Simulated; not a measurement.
H2O on the 1x1 (11-20) surface of corundum (cut with top plane 3 O), one in a 1x1 cell, started at the site 'top Al'

Host crystal: corundum, with a band gap (PBE, scalar-relativistic without spin-orbit coupling).

These are PBE with D3(BJ) dispersion (plane waves to 420 eV, PAW) values and carry that method's errors.

Model: 33-atom slab, 6.6 Å thick at the start under the adsorbate (thin: gaps and levels are the slab's own), 4x3x1 mesh, Fermi-Dirac 0.01 eV, dipole correction, 13 atoms held, the rest relaxed; no symmetry held; no spin, no spin-orbit, no U. At the end it is bonded to 2 Al + O. In D3-corrected PBE it is, or lies within 0.03 eV of, the lowest of the starts that converged.

```
Item                                                                                                                                                              Result
--------------------------------------------------------------------------------------  --------------------------------------------------------------------------------
energy of the end state, in which the adsorbate came apart, against H2O(g)                                                                                      -2.20 eV
gap of the slab on its k-mesh                                                                                                                                    3.18 eV
highest filled level below the top vacuum level                                                                                                                  5.32 eV
change of the step from the bottom to the top vacuum level, against the clean slab                                                                              -1.62 eV
energy released by relaxation                                                                                                                                    3.15 eV
height of the binding atom over the mean of the host atoms within 0.3 Å of the top one                                                                           0.740 Å
largest move of a host atom                                                                                                                                       0.25 Å
caution                                                                                 the clean host was not checked against rearrangement in a larger or rattled cell
note                                                                                                     in the relaxation the adsorbate left its starting site by 1.6 Å
cost                                                                                                                              about 23 core-minutes (a rough figure)
```

A negative adsorption energy means that the adsorbate is more stable on the surface than in its reference.
